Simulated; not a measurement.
```
CELL_PARAMETERS angstrom
      4.21475     0.00000     0.00000
      0.00000     4.21475     0.00000
      0.00000     0.00000    61.17721
ATOMIC_POSITIONS crystal
  Ga 0.00000 0.00000 0.00155
  As 0.50000 0.00000 0.02434
  Ga 0.50000 0.50000 0.04708
  As 0.00000 0.50000 0.06983
  Ga 0.00000 0.00000 0.09256
  As 0.50000 0.00000 0.11529
  Ga 0.50000 0.50000 0.13802
  As 0.00000 0.50000 0.16075
  Ga 0.00000 0.00000 0.18349
  As 0.50000 0.00000 0.20622
  Ga 0.50000 0.50000 0.22896
  As 0.00000 0.50000 0.25171
  Ga 0.00000 0.00000 0.27449
  As 0.50000 0.00000 0.29704
  In 0.50000 0.50000 0.32345
  As 0.00000 0.50000 0.34967
  In 0.00000 0.00000 0.37589
  As 0.50000 0.00000 0.40214
  In 0.50000 0.50000 0.42836
  As 0.00000 0.50000 0.45459
  In 0.00000 0.00000 0.48080
  As 0.50000 0.00000 0.50702
  In 0.50000 0.50000 0.53322
  As 0.00000 0.50000 0.55943
  In 0.00000 0.00000 0.58563
  As 0.50000 0.00000 0.61183
  In 0.50000 0.50000 0.63802
  As 0.00000 0.50000 0.66422
  In 0.00000 0.00000 0.69042
  As 0.50000 0.00000 0.71662
  In 0.50000 0.50000 0.74283
  As 0.00000 0.50000 0.76903
  In 0.00000 0.00000 0.79525
  As 0.50000 0.00000 0.82146
  In 0.50000 0.50000 0.84769
  As 0.00000 0.50000 0.87391
  In 0.00000 0.00000 0.90015
  As 0.50000 0.00000 0.92637
  In 0.50000 0.50000 0.95259
  As 0.00000 0.50000 0.97900
```

The numbers are results of PBE (plane waves to 420 eV, PAW), not measurements. Scalar-relativistic, without spin–orbit coupling; PBE gaps are too small against experiment. Its k-point mesh 7×7×1, Fermi–Dirac width 0.01 eV.

This cell holds two materials in layers. Name them, and give its gap.

A (001) superlattice of 7 double layers of GaAs and 13 of InAs (both in the zinc blende type), in-plane lattice that of InP; the cell holds Ga7As20In13.
* **strain of bulk GaAs held on this lattice, in plane and along the normal**: +3.74 %, then -3.25 %
* **strain of bulk InAs held on this lattice, in plane and along the normal**: -3.66 %, then +3.74 %
* **PBE gap of the superlattice over the mesh and listed points off it**: under 0.05 eV, a closing that PBE's small gaps can cause
